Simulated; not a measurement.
An input (r2SCAN (PAW, no spin-orbit coupling)):

Input:
```yaml
crystal:
  lattice:
    - [4.3930037999, -0.0554230227, -0.0433062485]
    - [-0.0554230227, 4.547829248, 0.0641740263]
    - [-0.0305080763, 0.0452088592, 3.1364831593]
  atoms:
    - { symbol: Ir, position: [0, 0, 0] }
    - { symbol: Ir, position: [0.5, 0.5, 0.5] }
    - { symbol: O, position: [0.30858691, 0.30858691, 0] }
    - { symbol: O, position: [0.80858691, 0.19141309, 0.5] }
    - { symbol: O, position: [0.19141309, 0.80858691, 0.5] }
    - { symbol: O, position: [0.69141309, 0.69141309, 0] }
basis: { ecutwfc: 500, ecutrho_ratio: 4, xc_grid: 4, fft_grid_basis: typed }
kpoints: { mp_grid: { grid: [11, 11, 15] } }
hamiltonian:
  xc: r2scan
  dispersion: none
  pseudopotentials: { kind: paw }
scf: { occupations: { method: fermi_dirac, width: 0.05 }, convergence: { dr2_threshold: 0.0000000006 } }
relax: { f_tol: 0.005, max_steps: 50 }
output: { forces: true, stress: true }
checkpoint: { write: state.ck, write_every: 1000 }
```

**Question.** Which symmetry and how many k-points will the program report, and about how many plane waves at Γ?

**Answer.** Space group P-1 (ITA 2) with 2 operations, k-points 908 of 1815, and 1587 plane waves at Γ.

**Question.** And the final pressure?

**Answer.** 5.35 GPa (compression positive).

The cells carry an imposed strain or load. Whether these cells are dynamically stable was not tested. No Hubbard U is applied, and correlation can decide whether such a compound is a metal. The final runs are not spin-polarised. The cell was made from IrO$_{2}$ in the rutile structure (space group P4_2/mnm, No. 136) by this change: strain tensor (xx, yy, zz, yz, xz, xy) = (−2.11, +1.34, −0.79, +1.43, −0.97, −1.24) %.
